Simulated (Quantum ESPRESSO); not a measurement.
# Cost against accuracy: vacuum between outermost atoms (Å) for a sheet of SnO (4 atoms in the cell)

```
SnO
1.0
    3.72898     0.00000     0.00000
    0.00000     3.72898     0.00000
    0.00000     0.00000    16.22535
Sn O
2 2
Cartesian
  1.85448  -0.00132   9.21594
 -0.01196   1.86651   7.02407
  0.00537  -0.00156   8.11180
  1.88108   1.86535   8.09892
```

Method of the run: PBEsol, GBRV 1.5 ultrasoft (PBESOL) pseudopotentials (plane waves; Quantum ESPRESSO).

Base settings: ecutwfc = 40 Ry; ecutrho = 200 Ry; occupations = smearing; smearing = fd; degauss = 0.0073499 Ry; potentials = {Sn: sn_pbesol_v1.4.uspp.F.UPF, O: o_pbesol_v1.2.uspp.F.UPF}; K_POINTS = automatic 8 8 1 0 0 0; conv_thr = 1e-11 Ry; mixing_beta = 0.3.

Misses are taken against the tightest run, 28.0, which need not be fully converged itself. The energy is the free energy per atom.

The count of work is k-points × plane waves × bands × iterations; it is no time, and leaves out set-up, grids and terms that scale otherwise. Core times come from one kind of shared machine and are given to one figure; runs under 30 s give none.

The starting cell was generated: these elements placed on a structure prototype, without a prior relaxation; it need not be a known phase or ordering of this composition. Its atoms were displaced at random. In the base run, forces exceed 1 eV/Å.

```
vacuum between outermost atoms (Å)  energy less reference (meV/atom)  largest difference in the force on any atom (eV/Å)  gap on the mesh less reference (eV)  count of work / reference  core time / reference (rough)
----------------------------------  --------------------------------  --------------------------------------------------  -----------------------------------  -------------------------  -----------------------------
3.0                                                           -76.13                                               0.238                               -1.971                       0.15                           0.10
4.0                                                            -5.12                                               0.147                               -0.642                       0.19                            0.2
5.0                                                            10.41                                               0.044                               -0.230                       0.20                            0.2
6.0                                                             6.61                                               0.039                                0.052                       0.24                            0.2
8.0                                                             1.04                                               0.015                                0.023                       0.32                            0.3
10.0                                                            0.09                                               0.008                                0.006                       0.38                            0.3
12.0                                                           -0.02                                               0.005                                0.002                       0.42                            0.3
14.0                                                           -0.01                                               0.004                                0.001                       0.51                            0.5
15.0                                                            0.00                                               0.004                                0.000                       0.54                            0.5
18.0                                                           -0.01                                               0.002                                0.000                       0.67                            0.6
22.0                                                           -0.01                                               0.001                                0.000                       0.80                            0.7
28.0                                                            0.00                                               0.000                                0.000                        1.0                              1
```

Coarsest setting among those run that, with all tighter ones, holds the energy within 20 meV/atom of the reference: 4.0, off by 5.1 meV/atom; it needs 0.19 of the reference's count of work and about 0.2 of the reference's time.

Coarsest setting among those run that, with all tighter ones, holds the energy within 0.5 meV/atom of the reference: 10.0, off by 0.09 meV/atom; it needs 0.38 of the reference's count of work and about 0.3 of the reference's time.

The step from 3.0 to 22.0: it takes the miss in the energy from 76 to 0.01 meV/atom, for 5.5 times the count of work and roughly 7 times the time.
